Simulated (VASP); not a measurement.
## InP: band gap against strain

InP (zinc blende, F-43m, 26.410 Å³/atom and stress up to 0.07 GPa in the relaxed cell, cube axes along x, y and z) under an engineering shear γ in the xy plane. PBE in VASP (plane waves, PAW), 480 eV, 10×10×10 Γ-centred mesh, Gaussian smearing 0.05 eV; ions are relaxed, or left where forces stay under 0.02 eV/Å, within the symmetry of each cell. Gaps are the smallest on the run's k-mesh, which can miss an edge that lies off it, without spin-orbit coupling; in all rows the valence edge lies at Γ and the conduction edge at Γ.

Here s stands for strain and Eg for gap.

| strain (%) | gap (eV) |
|---|---|
| 0.00 | 0.449 |
| 0.50 | 0.434 |
| 1.00 | 0.418 |
| 1.50 | 0.402 |
| 3.00 | ? |

Taking a straight line for Eg over the 4 complete rows: Means: s 0.75000, Eg 0.4257. About the means, the sum of products is -0.039250 and the sum of squares of s is 1.2500; the slope is their ratio. Least squares gives Eg = 0.4493 - 0.03140·s. Residuals (row less fit): -0.0003, 0.0004, 0.0001, -0.0002; standard error 0.0004 (degrees of freedom: 2). Over these rows the gap moves by -3.14 ± 0.03 eV per unit strain.

Problem. Predict the withheld Eg at s = 3.00 from the fit, and compare with the calculation.

Solution. Eg = 0.4493 - 0.03140 × 3.0 = 0.3551 eV. The calculation gives 0.348 eV, 0.0071 eV below the prediction (7.0 % of the range of Eg in the table). The row lies outside the fitted rows, so this is an extrapolation. The scatter of the fitted rows lies at the last printed digit.

A polynomial of degree 2 through the 6 other runs of the series gives 0.348 there, so most of the miss is curvature that the fit leaves out. Spin-orbit coupling is left out, which can shift this property for InP. Rows are the converged runs of the series near zero and its far end, less any whose ions stayed unrelaxed beside relaxed ones; series whose fitted rows scatter by over a few per cent of the range, as at a crossing or softening among them, aren't shown in this form. Most that stay on the fit to the last digits aren't either.
